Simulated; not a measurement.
# How far PBE and PBEsol part for ZnS, holes 7.0×10^20 cm⁻³

Base system: ZnS in the zinc blende structure (space group F-43m, No. 216; a = 5.4434 Å).

(Cell as relaxed with PBE.)

Levels (PAW): PBE (420 eV, no spin-orbit coupling); PBEsol (420 eV, no spin-orbit coupling).

Each level relaxes its own structure.

```json
[
 {"base": "volume per atom", "PBE": "20.16 Å³", "PBEsol": "19.21 Å³"},
 {"base": "lattice parameter a", "PBE": "5.443 Å", "PBEsol": "5.357 Å"},
 {"base": "band gap", "PBE": "2.02 eV", "PBEsol": "2.09 eV"}
]
```

One thing is altered: holes 7.0×10^20 cm⁻³, on a uniform background at fixed cell.

```json
[
 {"quantity": "Fermi level relative to the doped band's edge (positive inside the band; to 0.05 eV)", "PBE": "+0.10 eV", "PBEsol": "(withheld)"},
 {"quantity": "gap character", "PBE": "direct at Γ", "PBEsol": "(withheld)"},
 {"quantity": "shift of the gap caused by the change", "PBE": "+0.02 eV", "PBEsol": "(withheld)"}
]
```

**Question.** Given the PBE results, estimate those of PBEsol.

**Answer.** 
- Fermi level relative to the doped band's edge (positive inside the band; to 0.05 eV), PBEsol: +0.15 eV
- gap character, PBEsol: direct at Γ
- shift of the gap caused by the change, PBEsol: +0.02 eV

The two Fermi levels from the band edge differ by only one rounding step (0.05 eV), so the real difference may be much smaller; the two agree on the gap character and shift of the gap caused by the change. Neither level is exact; PBEsol is the comparison here, not a measurement.

Carriers are added with a uniform compensating background; total energy and stress of such cells depend on the potential's zero and are not compared; many-body gap narrowing is missing at this level. Whether these cells are dynamically stable was not tested.
